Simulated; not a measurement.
## NaF under a change: biaxial strain −2.50 %, plane normal [001], relaxed out of plane

The reference is NaF in the rock salt structure (space group Fm-3m, No. 225; a = 4.701 Å). Axes: x, y, z lie along the cube axes.

The change: compressive biaxial strain of 2.50 % in the plane normal to [001], as in epitaxy on a mismatched substrate; the out-of-plane cell vector and the atoms relax.

Level of theory: Kohn–Sham DFT with the PBE functional, run with PAW and 420 eV plane waves, scalar-relativistic without spin-orbit coupling. Settings: 12×12×12 k-points, 0.05 eV Fermi–Dirac smearing.

| quantity | base | changed | shift |
|---|---|---|---|
| volume per atom | 12.99 Å³ | 12.51 Å³ | -0.48 Å³ |
| space group | Fm-3m (No. 225) | I4/mmm (No. 139) | – |
| shortest interatomic distance | 2.351 Å | 2.292 Å | -0.059 Å |
| energy relative to the base (free energy F) | 0 meV/atom | +5.7 meV/atom | +5.7 meV/atom |
| pressure (mean of the normal stresses, compression positive) | 0.00 GPa | 2.01 GPa | +2.01 GPa |
| band gap | 6.09 eV | 6.28 eV | +0.196 eV |
| gap character | direct at Γ | direct at Γ | – |
| electron mass | 0.56 mₑ (at Γ) | 0.56 mₑ (at Γ) | – |
| out-of-plane strain | – | +1.30 % | – |
| ratio −ε⊥/ε∥ | – | 0.52 | – |

Effective masses come from finite differences of ±0.01 Å⁻¹. Stability against distortions was not tested. k-point labels follow each cell's own Brillouin zone.
